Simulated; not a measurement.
Amorphous Si16C24N16, 56 atoms at 2.26 g/cm³, one PBE-relaxed geometry, zone centre. Methods: PBE, scalar-relativistic without spin-orbit coupling; r2SCAN, scalar-relativistic without spin-orbit coupling; HSE06, scalar-relativistic without spin-orbit coupling. Plane waves to 420 eV (r2SCAN 500 eV); exact exchange is cut at the cell's faces. The bands disperse noticeably in so small a cell, so the spacing between the highest filled and the lowest empty state at the zone centre is a value of this cell and this one k-point. The higher rungs were started with moments on some atoms, which died out.

Preparation: random packing, a CHGNet melt and quench, and a DFT relaxation. N atoms were pushed apart under 1.9 Å during the dynamics, to hinder bonds among them. The hot cell started wider than the set density and was brought back towards it in steps. It is the lowest in DFT energy of 2 quenches. It is a model cell: composition and starting density were chosen by hand, and all elements were melted together. No dispersion term was used. Its density started from a set value of 2.10 and ended at 2.26 g/cm³. The quench (nominally 470 K/ps over its main leg) was far faster than any real one, so the model tends to hold more defects than a real film. One small periodic cell is one sample of the glass; other quenches scatter about these values. Volume and shape were free in the relaxation. On a 2×2×2 Γ-centred mesh force components of up to 0.40 eV/Å stay, since the relaxation ran on the zone centre alone.

The relaxation ran on the zone centre alone. At PBE the gap is 0.29 eV on a 2×2×2 Γ-centred mesh, and the spacing at the zone centre alone 0.41 eV.

### Question
What zone-centre spacing does r2SCAN give, roughly?

### Answer
0.47 eV (+0.06 eV against PBE).

### Question
What zone-centre spacing does HSE06 give, roughly?

### Answer
0.89 eV (+0.47 eV against PBE).

The highest filled and the lowest empty state spread over these numbers of atoms (participation numbers): PBE: 24.1 and 13.1; r2SCAN: 23.6 and 12.4; HSE06: 23.4 and 11.2.
